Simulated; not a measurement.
# Worked sum: formation energy of AlSnSe2 (P-3m1) from the elements

We look at the formation energy of AlSnSe2 (P-3m1) from the elements. Reaction: Sn (white tin) + 2 Se (P3₁21) + Al (fcc) → AlSnSe2 (P-3m1). The sign is products less reactants. The value is per atom of the solid.

AlSnSe2 (P-3m1), 4 atoms in the cell; this is a structure built by hand that this text hasn't matched to a measured one; metallic (partly filled levels) with PBE. Conventional cell: a = b = 3.6213 Å, c = 7.8153 Å, α = β = 90.00°, γ = 120.00°.

Setting: static, neutral cells (PAW) whose structures rest at the PBE+D3(BJ) level. The program runs with its default PAW set. Other levels take these structures. The lattices are those relaxed with PBE+D3(BJ), so at other levels the solids can be strained, which adds to the spread. A dispersion term (D3(BJ), or D4 for r2SCAN) was computed beside these levels and is taken off wherever the name lacks it. The runs are scalar-relativistic, without spin-orbit coupling.

Total energies of the cells in eV, at zero smearing width. They compare only within one column; the weights balance every element.

```
cell             atoms  weight        r2SCAN           LDA
---------------  -----  ------  ------------  ------------
AlSnSe2 (P-3m1)      4      +2  -17537.41786  -17161.06461
Sn (white tin)       2      −1  -12077.02965  -11759.05431
Se (P3₁21)           3    −4/3  -16434.25153  -16149.75143
Al (fcc)             1      −2    -540.41139    -512.87901
```

r2SCAN: 2 × (-17537.41786) − (-12077.02965) − 4/3 × (-16434.25153) − 2 × (-540.41139) = -4.648 eV; dividing by 8 atoms gives -0.58 eV/atom.

LDA: 2 × (-17161.06461) − (-11759.05431) − 4/3 × (-16149.75143) − 2 × (-512.87901) = -4.315 eV; dividing by 8 atoms gives -0.54 eV/atom.

What follows from the r2SCAN value: A formula unit of AlSnSe2 has 4 atoms, so it forms with -0.5810 × 4 = -2.324 eV, or -224.2 kJ/mol at 96.485 kJ/mol per eV.
